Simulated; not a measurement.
Band structure of GeSe (Pnma, 8 atoms in the cell).

```yaml
crystal:
  lattice:
    - [11.45414, 0.00000, 0.00000]
    - [0.00000, 3.85385, 0.00000]
    - [0.00000, 0.00000, 4.74645]
  atoms:
    - { symbol: Ge, position: [0.12910, 0.25000, 0.11900] }
    - { symbol: Ge, position: [0.87090, 0.75000, 0.88100] }
    - { symbol: Ge, position: [0.37090, 0.75000, 0.61900] }
    - { symbol: Ge, position: [0.62910, 0.25000, 0.38100] }
    - { symbol: Se, position: [0.84928, 0.25000, 0.51547] }
    - { symbol: Se, position: [0.15072, 0.75000, 0.48453] }
    - { symbol: Se, position: [0.65072, 0.75000, 0.01547] }
    - { symbol: Se, position: [0.34928, 0.25000, 0.98453] }
```

Method: PBE, PAW files (plane waves).

Settings: basis.ecutwfc = 420 eV; kpoints.mp_grid.grid = 1 3 3; hamiltonian.xc = pbe; hamiltonian.pseudopotentials = {kind: paw} (the program's default PAW files); scf.occupations.method = fixed; kpoints.band_path.npoints = 8.

The starting cell comes from a database of computed structures (which also holds hypothetical and non-ambient phases and stackings), without a prior relaxation at this level. Its lattice was rescaled by a random factor within 2.5 % of one.

Problem. Predict the gap along the standard path and the places of the band edges.

Solution. The gap along the path is 0.94 eV, direct at Γ to within 0.01 eV. Another conduction valley lies within 0.1 eV, so the order of the valleys is not sure.

Levels in eV from the top of the valence band on the path, bands 57 to 64:
| point | 57 | 58 | 59 | 60 | 61 | 62 | 63 | 64 |
|---|---|---|---|---|---|---|---|---|
| Γ | -1.22 | -0.91 | -0.76 | 0.00 | 0.94 | 2.39 | 2.54 | 2.57 |
| X | -1.58 | -1.58 | -1.25 | -1.25 | 1.01 | 1.01 | 1.46 | 1.46 |
| S | -1.69 | -1.69 | -1.26 | -1.26 | 2.81 | 2.81 | 2.91 | 2.91 |
| Y | -0.95 | -0.95 | -0.47 | -0.47 | 1.40 | 1.40 | 1.94 | 1.94 |
| Z | -1.40 | -1.40 | -0.37 | -0.37 | 2.07 | 2.07 | 2.43 | 2.43 |
| U | -1.57 | -1.57 | -1.57 | -1.57 | 1.45 | 1.45 | 1.45 | 1.45 |
| R | -1.28 | -1.28 | -1.28 | -1.28 | 2.61 | 2.61 | 2.61 | 2.61 |
| T | -0.71 | -0.71 | -0.52 | -0.52 | 1.44 | 1.44 | 1.86 | 1.86 |

Keys are those of the program.
